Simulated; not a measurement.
# Response to strain in BaS

The reference is BaS in the rock salt structure (space group Fm-3m, No. 225; a = 6.429 Å). Axes: x, y, z lie along the cube axes.

Strains are applied to the cell and any free atomic positions relax.

Calculations: DFT with PBE, PAW potentials and a 420 eV plane-wave cutoff, without spin-orbit coupling.

Notes on the quantities. pressure: mean of the normal stresses, compression positive.

| case | volume per atom | smallest direct gap | pressure |
|---|---|---|---|
| base | 33.21 Å³ | 2.35 eV | -0.01 GPa |
| uniaxial strain ε_zz = −3.00 % | 32.22 Å³ | 2.21 eV | 1.46 GPa |
| uniaxial strain ε_zz = −2.50 % | 32.38 Å³ | 2.24 eV | 1.19 GPa |
| uniaxial strain ε_zz = −2.00 % | 32.55 Å³ | 2.26 eV | 0.92 GPa |
| uniaxial strain ε_zz = −1.50 % | 32.71 Å³ | 2.29 eV | 0.67 GPa |
| uniaxial strain ε_zz = −1.00 % | 32.88 Å³ | 2.31 eV | 0.43 GPa |
| uniaxial strain ε_zz = −0.50 % | 33.05 Å³ | 2.33 eV | 0.21 GPa |
| uniaxial strain ε_zz = +0.50 % | 33.38 Å³ | 2.35 eV | -0.21 GPa |
| uniaxial strain ε_zz = +1.00 % | 33.54 Å³ | 2.36 eV | -0.40 GPa |
| uniaxial strain ε_zz = +2.50 % | 34.04 Å³ | 2.37 eV | -0.92 GPa |

Gaps are Kohn–Sham eigenvalue differences; semilocal functionals usually give less than the measured gap. Stability against distortions was not tested.
